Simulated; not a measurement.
F on the 1x1 (0001) surface of TiB2 (cut with top plane Ti), one in a 2x2 cell: adsorption energies (eV for each) against ½ F2(g) (plane waves, PAW). Structures relaxed with PBE; the other functionals are single points on them, with slab and gas at the same level. No dispersion, zero-point or thermal terms. Symmetry kept F from moving sideways in each row, so the top and bridge sites need not be minima.

Model: 41-atom slab, 9.6 Å thick at the start under the adsorbate (thin: gaps and levels are the slab's own), 5x5x1 mesh, Fermi-Dirac 0.1 eV, dipole correction, 16 atoms held, the rest relaxed; each run with such symmetry as its start has; no spin, no spin-orbit, no U, no dispersion correction.

```tsv
site	PBE	RPBE	r2SCAN
top Ti	-4.49	-4.37	(withheld)
over B at depth 1.5 Å	-5.37	-5.15	(withheld)
bridge Ti-Ti (span 3.0 Å)	-5.23	-5.04	(withheld)
```

Complete the blanks.


- top Ti, r2SCAN: -4.74
- over B at depth 1.5 Å, r2SCAN: -5.80
- bridge Ti-Ti (span 3.0 Å), r2SCAN: -5.66

RPBE moves the energies by 0.18 eV on average against PBE and puts 'over B at depth 1.5 Å' lowest, as PBE does. r2SCAN moves the energies by -0.37 eV on average against PBE and puts 'over B at depth 1.5 Å' lowest, as PBE does.

The program is a first-principles code.
